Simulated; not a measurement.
One thermal frame of MoSi2 (C11b type), cell Si36Mo18, with the crystal as the starting point [in the run: it stayed crystalline; mean temperature 1747 K (target 1720 K); density 5.91 g/cm³, volume +6 % from the start crystal's; under uneven stress (diagonal components 1.3 GPa apart)], 1720 K, computed (plane waves, PAW) at several levels on the same positions and k-sampling (2x2x2 mesh shifted by half a step); no spin polarisation or spin-orbit coupling.

The frame comes from MD with PBE. The base level is PBE (cutoff 420 eV), whose static pressure on this k-sampling is -1.4 GPa. On the run's last frame a denser k-mesh moved the forces by 0.032 eV/Å rms, the static pressure by 0.08 GPa and the free energy by 1 meV/atom, which is about how far such values are converged. That check is the base level's. Differences between levels on one k-sampling err less than the absolute values. Cutoffs of the other levels: 500 eV for r2SCAN, the files' default (420 eV for most) otherwise. Volume per atom 14.26 Å³.

```tsv
level	static pressure less the base's (GPa)	rms force change from the base (eV/Å)	cost
PBE	0	0	(base)
r2SCAN	(withheld)	(withheld)	(not compared)
```

### Question
Fill in the missing entries.

### Answer

- r2SCAN, static pressure less the base's (GPa): -3.2
- r2SCAN, rms force change from the base (eV/Å): 0.07

The program is a code for electronic structure.
